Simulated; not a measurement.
Consider a 16-atom cell of (Ge,Sn) started in the diamond structure, site fractions Ge 0.625, Sn 0.375, short-range order +0.20 in the first shell of the mixed sites (0 is random, a negative value favours unlike neighbours), space group C2 at the end. Its start:

```yaml
crystal:
  lattice:
    - [-0.00376, 6.06646, 6.06646]
    - [6.07509, -0.03313, 6.09584]
    - [6.07509, 6.09584, -0.03313]
  atoms:
    - { symbol: Sn, position: [0.02341, 0.97920, 0.98280] }
    - { symbol: Ge, position: [0.99930, 0.98233, 0.52512] }
    - { symbol: Ge, position: [0.01742, 0.52169, 0.97092] }
    - { symbol: Ge, position: [0.00069, 0.50747, 0.49900] }
    - { symbol: Sn, position: [0.50690, 0.99643, 0.98108] }
    - { symbol: Sn, position: [0.49124, 0.97901, 0.53149] }
    - { symbol: Ge, position: [0.48412, 0.52519, 0.97754] }
    - { symbol: Ge, position: [0.48227, 0.50202, 0.52539] }
    - { symbol: Sn, position: [0.10159, 0.14220, 0.14581] }
    - { symbol: Ge, position: [0.10758, 0.15408, 0.60331] }
    - { symbol: Ge, position: [0.12570, 0.59988, 0.14267] }
    - { symbol: Ge, position: [0.12431, 0.62600, 0.61753] }
    - { symbol: Sn, position: [0.61810, 0.14392, 0.12857] }
    - { symbol: Ge, position: [0.64088, 0.14746, 0.59981] }
    - { symbol: Sn, position: [0.63376, 0.59351, 0.14599] }
    - { symbol: Ge, position: [0.64273, 0.59961, 0.62298] }
```

The mixing enthalpy is taken against the end members in the diamond type, relaxed in the same cell and mesh.

Method: PBE (plane waves to 420 eV, PAW). Spin–orbit coupling is left out. Its k-point mesh 4×4×4, Fermi–Dirac width 0.01 eV.

```tsv
end member	weight	volume per atom (Å³)	PBE gap (eV)
Ge	0.625	23.89	0.00
Sn	0.375	36.76	0.00
```

### Question
Predict the alloy's volume, bond lengths, mixing enthalpy and gap.

### Answer
* **volume per atom**: 28.72 Å³
* **Ge–Ge bonds**: 2.586 Å on average, from 2.549 to 2.653 (14)
* **Ge–Sn bonds**: 2.676 Å on average, from 2.627 to 2.713 (12)
* **Sn–Sn bonds**: 2.782 Å on average, from 2.760 to 2.807 (6)
* **mixing enthalpy per site of the mixed sublattice**: 78 meV
* **departure of the mean lattice parameter from Vegard's line**: +0.5 %
* **PBE gap over the mesh and listed points off it**: closed or nearly so
